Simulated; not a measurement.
Gap of an H-capped diamond nanowire along [110], 8 atoms a period besides the caps at several levels, all on one geometry.

Levels: PBE (plane waves to 420 eV, PAW); r2SCAN (plane waves to 500 eV, PAW); HSE06. Unmarked values and the geometry are of the first. Mesh 1×1×12. No spin polarisation. Periodic along z alone, with about 11 Å of vacuum beside it. An idealised model, cut from the bulk lattice. Only distortions within the start's symmetry and period were free. HSE06 ran on a 1×1×7 mesh and at PBE's edge points.

```
level   gap (eV)
------  --------
PBE         4.27
r2SCAN      4.84
HSE06          …
```

**Question.** What belongs in the gaps?

**Answer.** 
- HSE06, gap (eV): 5.16
